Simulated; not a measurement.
A computed series for ZnO: response to strain

The parent structure is ZnO in the wurtzite structure (space group P6_3mc, No. 186; a = 3.187 Å, c = 5.153 Å).

Strains are applied to the cell and any free atomic positions relax.

All numbers come from an electronic-structure code, LDA, PAW, cutoff 420 eV, no spin-orbit coupling.

```csv
case,band gap,electron mass,volume per atom,width of the top valence band
base,0.80 eV,0.15 mₑ (at Γ),11.33 Å³,1.93 eV
isotropic strain +0.60 %,?,0.14 mₑ (at Γ),11.54 Å³,?
isotropic strain +1.20 %,0.74 eV,0.14 mₑ (at Γ),11.74 Å³,1.85 eV
isotropic strain +1.80 %,0.72 eV,0.13 mₑ (at Γ),11.95 Å³,1.81 eV
isotropic strain +2.40 %,0.69 eV,0.13 mₑ (at Γ),12.17 Å³,1.77 eV
isotropic strain +3.00 %,0.66 eV,0.12 mₑ (at Γ),12.38 Å³,1.73 eV
```

Fill in the withheld entries from the trend.


- isotropic strain +0.60 %, band gap: 0.77 eV
- isotropic strain +0.60 %, width of the top valence band: 1.89 eV

Masses are band curvatures over ±0.01 Å⁻¹ around the edge. No phonon test of stability was made.
